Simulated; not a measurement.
Data:

```
Cu3N
1.0
    3.76449     0.00000     0.00000
    0.00000     3.76449     0.00000
    0.00000     0.00000     3.76449
N Cu
1 3
Direct
  0.00000   0.00000   0.00000
  0.50000   0.00000   0.00000
  0.00000   0.00000   0.50000
  0.00000   0.50000   0.00000
```

No spin polarisation.

Computed with r2SCAN, PAW, 500 eV (scalar-relativistic without spin-orbit coupling). Settings: 9×9×9 k-points, 0.05 eV Fermi–Dirac smearing.

Task: What pressure does the calculation give?

Result: 2.42 GPa.

Task: Predict the space group.

Result: Pm-3m (No. 221).

The cells carry an imposed strain or load. Stability against distortions was not tested. All final runs are without spin polarisation. The cell was made from Cu3N (space group Pm-3m, No. 221) by this change: isotropic strain −0.60 %.
